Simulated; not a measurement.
**Ni3Sn2S2: response to strain**

Take Ni3Sn2S2 (space group R-3m, No. 166; non-magnetic) as the base.

```
CELL_PARAMETERS angstrom
      2.71217     1.56587     4.34363
     -2.71217     1.56587     4.34363
      0.00000    -3.13175     4.34363
ATOMIC_POSITIONS crystal
  Ni 0.50000 0.50000 0.00000
  Ni 0.00000 0.50000 0.50000
  Ni 0.50000 0.00000 0.50000
  Sn 0.00000 0.00000 0.00000
  Sn 0.50000 0.50000 0.50000
  S  0.21883 0.21883 0.21883
  S  0.78117 0.78117 0.78117
```

Cartesian axes are those of the cell as printed.

Strains are applied to the cell and any free atomic positions relax; under biaxial strain the out-of-plane vector relaxes too.

Level of theory: DFT with PBEsol, PAW potentials and a 420 eV plane-wave cutoff, no SOC.

Candidates:
(a) tensor shear ε_yz = +0.33 %
(b) biaxial strain +4.44 %, plane normal [001], relaxed out of plane
(c) biaxial strain +1.53 %, plane normal [001], relaxed out of plane
(d) biaxial strain +1.19 %, plane normal [001], relaxed out of plane

Notes on the quantities. energy relative to the base: free energy F.

Q: Order them by energy relative to the base, highest first.

A: (b) biaxial strain +4.44 %, plane normal [001], relaxed out of plane (+24 meV/atom), (c) biaxial strain +1.53 %, plane normal [001], relaxed out of plane (+3.1 meV/atom), (d) biaxial strain +1.19 %, plane normal [001], relaxed out of plane (+1.9 meV/atom), (a) tensor shear ε_yz = +0.33 % (+0.1 meV/atom)

Without a gap, meshes like the base's 11×11×11 leave anisotropic stresses uncertain by several tenths of a GPa, and small strain energies with them. No phonon test of stability was made. Seeded moments were not kept for the base. The final runs are not spin-polarised.
